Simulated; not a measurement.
Start of a relaxation of (Ce,Sn)O2 alloy cell CeSnO4 (monoclinic (baddeleyite) start), prepared with a machine-learned potential:

```yaml
crystal:
  lattice:
    - [10.83480, -0.00694, -1.09824]
    - [-0.00470, 5.24074, 0.00326]
    - [0.23350, 0.00421, 5.73743]
  atoms:
    - { symbol: Sn, position: [0.13205, 0.48730, 0.66613] }
    - { symbol: Ce, position: [0.62555, 0.49418, 0.72646] }
    - { symbol: Sn, position: [0.37871, 0.48004, 0.32925] }
    - { symbol: Ce, position: [0.86333, 0.53797, 0.27879] }
    - { symbol: Sn, position: [0.36701, 0.96705, 0.82854] }
    - { symbol: Ce, position: [0.87578, 0.00885, 0.77430] }
    - { symbol: Ce, position: [0.13561, 0.01679, 0.20788] }
    - { symbol: Sn, position: [0.61842, 0.00280, 0.18520] }
    - { symbol: O, position: [0.04291, 0.26289, 0.90041] }
    - { symbol: O, position: [0.52928, 0.16247, 0.88444] }
    - { symbol: O, position: [0.46260, 0.75589, 0.11862] }
    - { symbol: O, position: [0.96934, 0.81057, 0.08098] }
    - { symbol: O, position: [0.45004, 0.69848, 0.61823] }
    - { symbol: O, position: [0.98520, 0.74284, 0.57680] }
    - { symbol: O, position: [0.02417, 0.27688, 0.41171] }
    - { symbol: O, position: [0.54046, 0.27970, 0.38875] }
    - { symbol: O, position: [0.21377, 0.75815, 0.89061] }
    - { symbol: O, position: [0.72299, 0.76152, 0.97389] }
    - { symbol: O, position: [0.30189, 0.22459, 0.08596] }
    - { symbol: O, position: [0.75924, 0.24584, 0.06452] }
    - { symbol: O, position: [0.27963, 0.22201, 0.57868] }
    - { symbol: O, position: [0.78839, 0.32707, 0.58312] }
    - { symbol: O, position: [0.21793, 0.66858, 0.38950] }
    - { symbol: O, position: [0.71571, 0.80753, 0.45723] }
```

All values below come from PBE (plane waves to 420 eV, PAW). Spin–orbit coupling is left out; the runs are not spin-polarised; cerium has no Hubbard term. Its k-point mesh 2×4×4, Fermi–Dirac width 0.01 eV.

Held fixed: nothing of the cell; free forces relaxed under 0.03 eV/Å.

Question: What does it relax into, and how much energy is released?

Answer: The energy falls by 0.211 eV, and the end has space group P1.

```yaml
crystal:
  lattice:
    - [10.75624, 0.00018, -0.77213]
    - [-0.00002, 5.25402, 0.01405]
    - [0.39674, 0.01644, 5.66091]
  atoms:
    - { symbol: Sn, position: [0.13024, 0.49486, 0.68527] }
    - { symbol: Ce, position: [0.62128, 0.50929, 0.72994] }
    - { symbol: Sn, position: [0.38020, 0.47298, 0.32295] }
    - { symbol: Ce, position: [0.86730, 0.52930, 0.26358] }
    - { symbol: Sn, position: [0.36968, 0.97269, 0.82310] }
    - { symbol: Ce, position: [0.88253, 0.02879, 0.76314] }
    - { symbol: Ce, position: [0.12877, 0.00940, 0.22952] }
    - { symbol: Sn, position: [0.61982, 0.99546, 0.18574] }
    - { symbol: O, position: [0.03186, 0.29887, 0.94238] }
    - { symbol: O, position: [0.53410, 0.15683, 0.88297] }
    - { symbol: O, position: [0.47094, 0.73042, 0.09372] }
    - { symbol: O, position: [0.97088, 0.82161, 0.06963] }
    - { symbol: O, position: [0.44925, 0.70875, 0.59812] }
    - { symbol: O, position: [0.98939, 0.74665, 0.55941] }
    - { symbol: O, position: [0.01847, 0.25955, 0.46011] }
    - { symbol: O, position: [0.53832, 0.27035, 0.39106] }
    - { symbol: O, position: [0.21185, 0.76959, 0.89104] }
    - { symbol: O, position: [0.73129, 0.75979, 0.96116] }
    - { symbol: O, position: [0.30070, 0.20879, 0.09777] }
    - { symbol: O, position: [0.76063, 0.24676, 0.05961] }
    - { symbol: O, position: [0.27897, 0.22992, 0.59316] }
    - { symbol: O, position: [0.77927, 0.32265, 0.57036] }
    - { symbol: O, position: [0.21572, 0.65650, 0.38276] }
    - { symbol: O, position: [0.71852, 0.80021, 0.44353] }
```
